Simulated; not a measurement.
Phonon-limited electron mobility of C (Fd-3m) in cm²/(V·s), PBEsol, finite-displacement electron-phonon coupling, linearised Boltzmann equation. Geometry: relaxed with this functional, without spin-orbit coupling.

```
Condition     μ
---------  ----
200 K      3400
250 K      2300
300 K      1650
350 K         ?
400 K       876
500 K       505
600 K         ?
```

Task: What belongs in the gaps?

Result: 
- 350 K, μ: 1190
- 600 K, μ: 316

Task: What exponent p of μ ∝ T^−p fits 200 to 400 K (along x)?

Result: p ≈ 2.0; acoustic deformation-potential scattering alone gives 1.5.

Scattering by harmonic phonons alone: no impurities, screening or carrier-carrier scattering, bands fixed at 0 K. From a coarser fine mesh the values given move by up to 5 %. The mesh was bound by memory.
